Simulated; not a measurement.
We consider YN (model structure, started from the HgO type, Fm-3m, No. 225, 6 atoms in the cell), described by PBE (plane waves, PAW).

Numerical settings: plane-wave cutoff 520 eV, 12×12×4 k mesh (along the axes of the cell as run), Fermi–Dirac smearing 0.01 eV, scalar-relativistic PAW data made under PBE.

Cell (relaxed at this level):

```cif
data_N4Y4
_chemical_formula_sum 'Y4 N4'
_space_group_name_H-M_alt 'Fm-3m'
_space_group_IT_number 225
_space_group_name_Hall '-F 4 2 3'
_cell_length_a 4.90604
_cell_length_b 4.90604
_cell_length_c 4.90604
_cell_angle_alpha 90.000
_cell_angle_beta 90.000
_cell_angle_gamma 90.000
loop_
_atom_site_label
_atom_site_type_symbol
_atom_site_symmetry_multiplicity
_atom_site_Wyckoff_symbol
_atom_site_fract_x
_atom_site_fract_y
_atom_site_fract_z
_atom_site_occupancy
Y1 Y 4 b 0.50000 0.50000 0.50000 1
N1 N 4 a 0.00000 0.00000 0.00000 1
```
(The calculation used a cell of 6 atoms; values per cell refer to that cell.)

Problem. Predict the band gap, Γ–Γ gap and bulk modulus B0.

Solution. 
- band gap = 0.21 eV (on the SCF k mesh)
- Γ–Γ gap = 3.13 eV
- bulk modulus B0 = 159 GPa

Note: the bulk modulus is −V dP/dV from two relaxed cells at ±2 % in volume.

Spin–orbit coupling is not included.

Computed values are for the static lattice.

A model structure was made by putting elements into a prototype or built by hand; here it ended with the formula and space group of a phase in our tables.
